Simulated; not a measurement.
The structure below was relaxed with r2SCAN, PAW, 500 eV (without spin-orbit coupling).

Space group P4₂/mnm (No. 136); a = 6.3912 Å, b = 6.3912 Å, c = 3.9371 Å, α = 90.00°, β = 90.00°, γ = 90.00°

```csv
atom,site,symmetry,x,y,z
Mg,2a,m.mm,0.0000,0.0000,0.0000
Br,4f,m.2m,0.3038,0.3038,0.0000
```

**Question.** Write out a cell with all atoms.

**Answer.** 
```cif
data_Br4Mg2
_chemical_formula_sum 'Mg2 Br4'
_space_group_name_H-M_alt 'P 1'
_space_group_IT_number 1
_cell_length_a 6.39121
_cell_length_b 6.39121
_cell_length_c 3.93711
_cell_angle_alpha 90.000
_cell_angle_beta 90.000
_cell_angle_gamma 90.000
loop_
_space_group_symop_operation_xyz
  'x, y, z'
loop_
_atom_site_label
_atom_site_type_symbol
_atom_site_fract_x
_atom_site_fract_y
_atom_site_fract_z
_atom_site_occupancy
Mg1 Mg 0.00000 0.00000 0.00000 1
Mg2 Mg 0.50000 0.50000 0.50000 1
Br1 Br 0.30383 0.30383 0.00000 1
Br2 Br 0.80383 0.19617 0.50000 1
Br3 Br 0.19617 0.80383 0.50000 1
Br4 Br 0.69617 0.69617 0.00000 1
```
This is the conventional cell.

Whether these cells are dynamically stable was not tested. The cell was made from BeBr2 by this change: Be → Mg; the result is a hypothetical phase, not in the database extracts checked. MgBr2 changed shape or symmetry markedly on relaxing and may have left the parent's structure type. The relaxed cell is a three-dimensional rutile-type network, with six Br around each Mg and three Mg around each Br. No dispersion term is included.
